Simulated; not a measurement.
This concerns the energy change on adding Li to slab B from Li (bcc). Reaction: cell B + Li (bcc) → cell A. Negative: the products are lower in energy.

Cell A: a slab of composition LiC42, 43 atoms, hexagonal cell of 6.51 Å (36.7 Å²), symmetry P6 within 0.02 Å, 7.1 Å thick under 16 Å of vacuum, in-plane vectors held at the given values, so it may be strained; planes from bottom to top: C14 | Li | C14 × 2, its two faces unlike (dipole correction applied), in two parts with no bond between them, 3.4 Å apart at the widest; a model cell; against B it holds Li more, on a cell with 14 atoms a plane; spin state with PBE: no moments, k-point mesh 4×4×1.
```
LiC42
1.0
    6.50855     0.00000     0.00000
   -3.25427     5.63657     0.00000
    0.00000     0.00000    23.05000
C Li
42 1
Direct
  0.38140   0.90463   0.34735
  0.33333   0.66667   0.34743
  0.23876   0.19093   0.34658
  0.19093   0.95216   0.34658
  0.52323   0.61860   0.34735
  0.47677   0.38140   0.34735
  0.80907   0.04784   0.34658
  0.76124   0.80907   0.34658
  0.66667   0.33333   0.34743
  0.61860   0.09537   0.34735
  0.95216   0.76124   0.34658
  0.90463   0.52323   0.34735
  0.09537   0.47677   0.34735
  0.04784   0.23876   0.34658
  0.19093   0.23879   0.50652
  0.23879   0.04786   0.50652
  0.33333   0.66667   0.50572
  0.38140   0.47678   0.50578
  0.47678   0.09537   0.50578
  0.52322   0.90463   0.50578
  0.61860   0.52322   0.50578
  0.66667   0.33333   0.50572
  0.76121   0.95214   0.50652
  0.80907   0.76121   0.50652
  0.90463   0.38140   0.50578
  0.95214   0.19093   0.50652
  0.04786   0.80907   0.50652
  0.09537   0.61860   0.50578
  0.38092   0.90475   0.65441
  0.33333   0.66667   0.65441
  0.23812   0.19046   0.65450
  0.19046   0.95235   0.65450
  0.52383   0.61908   0.65441
  0.47617   0.38092   0.65441
  0.80954   0.04765   0.65450
  0.76188   0.80954   0.65450
  0.66667   0.33333   0.65441
  0.61908   0.09525   0.65441
  0.95235   0.76188   0.65450
  0.90475   0.52383   0.65441
  0.09525   0.47617   0.65441
  0.04765   0.23812   0.65450
  0.00000   0.00000   0.42771
```

Cell B: a slab of composition C42, 42 atoms, hexagonal cell of 6.51 Å (36.7 Å²), symmetry P6/m within 0.02 Å, 6.9 Å thick under 16 Å of vacuum, in-plane vectors held at the given values, so it may be strained; planes from bottom to top: C14 × 3 (graphene sheets, in both cells with the middle one twisted against the outer two, unlike the stacking in graphite), in three parts with no bond between them, 3.5 Å apart at the widest; a model cell; spin state with PBE: run without spin, k-point mesh 4×4×1.
```xyz
42
Lattice="6.5085 0.0000 0.0000 -3.2543 5.6366 0.0000 0.0000 0.0000 22.7000" Properties=species:S:1:pos:R:3 pbc="T T T"
C     -0.4650     5.0997     7.8816
C      0.0000     3.7577     7.8816
C      0.9299     1.0736     7.8800
C     -1.8596     5.3680     7.8800
C      1.3947     3.4894     7.8816
C      1.8596     2.1471     7.8816
C      5.1138     0.2685     7.8800
C      2.3244     4.5630     7.8800
C      3.2543     1.8789     7.8816
C      3.7193     0.5369     7.8816
C      3.7191     4.2944     7.8800
C      4.1840     2.9526     7.8816
C     -0.9297     2.6840     7.8816
C     -0.4648     1.3421     7.8800
C      0.4647     1.3422    11.3500
C      1.3948     0.2687    11.3500
C      0.0000     3.7577    11.3500
C      0.9296     2.6839    11.3500
C      2.7891     0.5369    11.3500
C      0.4651     5.0997    11.3500
C      2.3247     2.9527    11.3500
C      3.2543     1.8789    11.3500
C      1.8595     5.3679    11.3500
C      2.7896     4.2943    11.3500
C      4.6490     2.1470    11.3500
C      5.5785     1.0736    11.3500
C     -2.3242     4.5630    11.3500
C     -1.3947     3.4896    11.3500
C     -0.4650     5.0997    14.8184
C      0.0000     3.7577    14.8184
C      0.9299     1.0736    14.8200
C     -1.8596     5.3680    14.8200
C      1.3947     3.4894    14.8184
C      1.8596     2.1471    14.8184
C      5.1138     0.2685    14.8200
C      2.3244     4.5630    14.8200
C      3.2543     1.8789    14.8184
C      3.7193     0.5369    14.8184
C      3.7191     4.2944    14.8200
C      4.1840     2.9526    14.8184
C     -0.9297     2.6840    14.8184
C     -0.4648     1.3421    14.8200
```

Reference: Li (bcc, Im-3m), 1 atom in the cell, k-point mesh 24×24×24 on the run's own vectors. Conventional cell: a = 3.3220 Å, b = 3.3220 Å, c = 3.3220 Å, α = 90.00°, β = 90.00°, γ = 90.00°.

Computed with an electronic-structure code (plane waves, PAW), its PAW set soft_1, cutoff 420 eV, 500 eV for r2SCAN. The structures are at rest with PBE+D3(BJ), within the held lattices; other levels are single points on them. Neutral cells; Fermi-Dirac smearing of at most 0.10 eV in the solids, energies taken to zero width. The lattices are those relaxed with PBE+D3(BJ) or held as stated, so at other levels the solids can be strained, which adds to the spread. Larger cells are relaxed from a start prepared with the learned potential CHGNet, on a coarser mesh till forces fall under 0.03 eV/Å, which some starts already meet. A dispersion term (D3(BJ), or D4 for r2SCAN) was computed beside these levels and is taken off wherever the name lacks it. Space groups of crystals are read within 0.01 Å. No zero-point or thermal terms. Cells are local rest points, mostly with their start's symmetry. Values are for these cell sizes and k-point meshes: the 4×4×1 mesh misses the zone corners, where graphene's bands meet and which the electron from Li fills first, so the smaller values may change sign on a denser mesh. Cell A has symmetry P6 within 0.02 Å and got no random move, so less symmetric positions, which may lie lower, weren't tried. Cell B has symmetry P6/m within 0.02 Å and got no random move, so less symmetric positions, which may lie lower, weren't tried.

Levels: PBE, PBE+D3(BJ), LDA, PBEsol, r2SCAN, r2SCAN+D4.

**Question.** Is the change downhill or uphill at each level?

**Answer.** downhill: PBE (-0.13), LDA (-0.48), PBEsol (-0.28), r2SCAN (-0.23), r2SCAN+D4 (-0.09); uphill: PBE+D3(BJ) (0.18) (values in eV; within 0.05 eV of zero counts as too close to call). The levels shown span 0.66 eV, from LDA (-0.48) to PBE+D3(BJ) (0.18). They disagree on the sign.

The program is an electronic-structure code.
